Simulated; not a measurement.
Total g(r) from a molecular-dynamics run [in the run: Γ point only, which a denser mesh shifts by -0.1 GPa in pressure and 0.00 eV/Å in forces]. Method: PBE (plane waves, PAW).

```csv
r (Å),g(r)
1.02,0.00
1.14,0.00
1.26,0.00
1.38,0.00
1.50,0.00
1.62,0.00
1.74,0.00
1.86,0.00
1.98,0.01
2.10,0.23
2.22,0.84
2.34,1.53
2.46,1.80
2.58,1.56
2.70,1.22
2.82,1.06
2.94,0.83
3.06,0.63
3.18,0.67
3.30,0.77
3.42,1.00
3.54,1.38
3.66,1.62
3.78,1.62
3.90,1.53
4.02,1.32
4.14,1.06
4.26,0.88
4.38,0.80
4.50,0.79
4.62,0.79
4.74,0.77
4.86,0.72
4.98,0.70
5.10,0.62
5.22,0.64
5.34,0.67
```

Which system gave this curve?
(A) SiO2 (α-quartz start), crystal, 314 K
(B) LiCl (rock salt), crystal, 664 K
(C) MoSi2 (C11b type), crystal, 303 K, 1.9 GPa
(D) NaCl (rock salt), crystal, 779 K

B, LiCl (rock salt), crystal, 664 K
